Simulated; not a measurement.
Input and output of a self-consistent single point for NiO (Fm-3m, 4 atoms in the cell) (unnamed code).

Level of theory: PBE, PAW files (plane waves; the unnamed code).

The change in words: lattice scaled by 0.98. Reference geometry:
```
CELL_PARAMETERS angstrom
      4.28157     2.14079     2.14079
      2.14079     4.28157     2.14079
      2.14079     2.14079     4.28157
ATOMIC_POSITIONS crystal
  Ni 0.00000 0.00000 0.00000
  Ni 0.50000 0.50000 0.50000
  O  0.25000 0.25000 0.25000
  O  0.75000 0.75000 0.75000
```
Moments meant for the start (each program seeds them in its own way; μB, in the order of the atoms Ni Ni O O): 2.0 -2.0 0.0 0.0.

Reference input (self-consistent single point, DFT, PBE, plane waves, PAW files): kpoints.mp_grid.grid = 7 7 7; hamiltonian.xc = pbe; hamiltonian.pseudopotentials = {kind: paw} (the program's default PAW files); magnetization.spin_polarized = true; scf.occupations.method = fermi_dirac; scf.occupations.width = 0.05 eV. This run's input differs from it in these lines:

```diff
@@ -2,5 +2,5 @@
   lattice:
-    - [4.28157400, 2.14078700, 2.14078700]
-    - [2.14078700, 4.28157400, 2.14078700]
-    - [2.14078700, 2.14078700, 4.28157400]
+    - [4.19594300, 2.09797100, 2.09797100]
+    - [2.09797100, 4.19594300, 2.09797100]
+    - [2.09797100, 2.09797100, 4.19594300]
   atoms:
```

Log, with long lists cut:

```
SCF iter   1: F=—  HF=-12810.306520 eV  |F-HF|=—  |Δ(HF+E_count)|=         —  Δρ=1.64e-1 (↑1.64e-1 ↓1.64e-1)  dr2=1.65e1  dr2_m=3.81e0  M=0.000 μB ∫|m|=1.952 μB  β_m=0.30  ethr=3.10e-3  ⟨swp⟩=4.9  Hψ=4932  notcnv=0  defer=4
Mixer restart at iter 1: flushing history
all-band conjugate gradients solve this SCF's bands
preconditioner: auto → Kerker (q_TF=auto, 2.850 Å⁻¹)
   [... lines left out ...]
SCF iter  10: F=—  HF=-12811.885186 eV  |F-HF|=—  |Δ(HF+E_count)|=   7.55e-8  Δρ=5.95e-6 (↑5.95e-6 ↓5.95e-6)  dr2=7.41e-9  dr2_m=1.00e-8  M=0.000 μB ∫|m|=3.033 μB  β_m=0.95  ethr=4.57e-10  ⟨swp⟩=2.0  Hψ=2258  notcnv=0  defer=76
SCF iter  11: F=-12811.885186 eV  HF=-12811.885186 eV  |F-HF|=2.22e-10  |Δ(HF+E_count)|=   1.49e-9  Δρ=7.45e-7 (↑7.45e-7 ↓7.45e-7)  dr2=2.82e-10  dr2_m=1.09e-10  M=0.000 μB ∫|m|=3.033 μB  ethr=1.54e-11  ⟨swp⟩=7.0  Hψ=5887  notcnv=0
SCF 1 converged in 11 iterations: F = -12811.885186 eV  dr2 = 2.82e-10
Magnetization: 0.0000 μB (24.0000 up, 24.0000 down)
Absolute magnetization: 3.0271 μB (∫|ρ↑−ρ↓|, with the PAW one-centre terms)
Spin contamination: 1.5242 ħ² per cell (⟨S²⟩ above its minimum at these occupations)
Per-site moments (μB) at R_I (Å): [(1.3716719440955079, 0.8654133468750124), (-1.3716719440955076, 0.8654133468750119), (3.2674356905345e-16, 0.8654133468750124), (-3.18217071869727e-16, 0.8654133468750119)]
Free energy (F): -12811.885186 eV
Internal energy: -12811.885181 eV  (E = F + TS)
E sigma→0 (E₀):  -12811.885184 eV
Entropy (-TS):   -0.000005 eV (-0.001 meV/atom)
Fermi energy:    14.008187 eV
--- Forces (eV/Å), atoms counted from 1 ---
  atom   1  Ni     0.00000000    -0.00000000     0.00000000
   [... zero for the other atoms too ...]
--- Stress (GPa, compression-positive) ---
       -0.367941      -0.256307      -0.256307
       -0.256307      -0.367941      -0.256307
       -0.256307      -0.256307      -0.367941
  P = ⅓ Tr σ = -0.3679 GPa (-3.679 kbar)
  The stress holds the Pulay correction. Without it, at fixed plane waves, as pw.x and ABINIT print it: P = -0.8712 GPa
```

The run converged in 11 iterations. Against the reference run the free energy goes down by 20.5 meV/atom and the pressure goes from -10.46 to -0.37 GPa.

The starting cell has typed, rounded lattice constants, without a prior relaxation at this level. Its lattice was rescaled by a random factor within 2.5 % of one. For this run, on top of that: lattice scaled by 0.98. The magnetic order is the one reached from the typed start; others were not searched systematically. The unnamed code's pressure includes its estimate of the finite-basis (Pulay) stress. Without the estimate this run gives -0.87 GPa.

Keys are those of the unnamed code.
